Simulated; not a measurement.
Band gap of CdTe (P3₁21, No. 152; start mp-1492; another space group than a measured phase of this formula) at several levels of theory

No measured value is used here.

```csv
level (code),value (eV)
LDA,0.00
PBEsol,0.10
PBEsol+SOC,0.00
r²SCAN,0.71
r²SCAN+SOC,___
```

Q: Some entries are withheld; supply them.

A: 
- r²SCAN+SOC, value (eV): 0.61 (indirect)

Computed values are for a static lattice. Levels without +SOC have no spin–orbit coupling; where heavier elements are present it shifts gaps, mostly down, and can invert bands. A gap of zero means that the bands touch or overlap; how far they overlap is not shown.  PBEsol, r²SCAN, r²SCAN+SOC: the gap is read on the k mesh or supercell of the run alone and can be too large. Values are at the PBEsol cell. Cutoffs differ between the levels. The program's density-functional and Hartree–Fock values are scalar-relativistic unless marked +SOC, with PAW data made under PBE.

A start named mp-… is a Materials Project structure, which can be a computed phase never made.
